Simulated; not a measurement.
Substrate model: beta-cristobalite SiO2(111) with single silanols, 2x2 cell, lowest Si atoms H-capped and held; cell 10.3 x 10.3 Å at 60°; in-plane lattice constant set by hand; about 7 Å thick over the host's atoms, 24 atoms held. Calculation: PBE-D3(BJ) (plane waves to 420 eV, PAW). k mesh 1 x 1 x 1. The slab states were run without spin polarisation. Results hold for this slab, coverage and mesh. No zero-point or entropy terms are included. Each state was relaxed from one prepared geometry.

End state of this step: H2O attacks the fragment of SiCl4 (twice exchanged) and HCl forms. Atoms near the product:

```csv
atom,x (Å),y (Å),z (Å)
Si(4),6.868,12.886,7.514
O(19),6.562,11.323,7.207
O(21),8.484,9.528,7.430
O(52),7.484,12.961,9.048
H(53),8.023,13.742,9.309
O(54),10.076,8.507,9.317
H(55),9.812,9.263,9.874
Si(a0),11.042,15.222,9.724
Cl(a2),9.128,11.291,10.834
Cl(a3),12.040,15.864,11.377
O(d0),9.650,14.419,10.113
H(d1),8.284,11.859,9.945
H(d2),9.789,13.565,10.572
```

**Question.** What energy does it take to move HCl into the gas, one a cell, with the surface relaxed behind it, and what are its closest contacts before it leaves?

**Answer.** 0.53 eV. Its closest contacts to the rest of the cell: H(d1)...O(52) 1.63 Å, H(d1)...H(53) 2.00 Å, Cl(a2)...H(55) 2.35 Å.

The cristobalite slab is an idealised model of a hydroxylated silica surface, not a relaxed bulk phase.
